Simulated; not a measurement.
Take ZnSiP2 in the chalcopyrite structure (space group I-42d, No. 122; a = 5.3064 Å, c = 10.3798 Å) as the base. Axes: x, y, z lie along a, b, c of the conventional cell.

The values are results of DFT with LDA, PAW potentials and a 420 eV plane-wave cutoff, spin-orbit coupling left out, not measurements.

For the base:

The shortest interatomic distance is 2.242 Å and the band gap is 1.11 eV. The valence-band top at Γ is 0.00, -0.11, -0.11 eV. The electron mass is 1.5 mₑ along c, 0.24 mₑ across (at Γ).

Perturbation: a pure shear with ε_xz = ε_zx = 0.0040, atoms relaxed at fixed cell.

Task: How does this affect the shortest interatomic distance, band gap, valence-band top at Γ, stress and electron mass?

Result: The shortest interatomic distance drops by 0.0025 Å to 2.239 Å; the band gap drops by 0.01 eV to 1.10 eV; the valence-band top at Γ (three highest levels, from the VBM) becomes 0.00, -0.13, -0.13 eV (base: 0.00, -0.11, -0.11 eV); the stress (xx, yy, zz, yz, xz, xy; compression positive) amounts to (-0.01, -0.01, 0.01, 0.00, -0.60, 0.00) GPa; the electron mass goes from 1.5 mₑ along c, 0.24 mₑ across (at Γ) to 1.5 mₑ along z, 0.24 mₑ across (at Γ).

The cells carry an imposed strain or load. Masses are band curvatures over ±0.01 Å⁻¹ around the edge. No phonon test of stability was made.
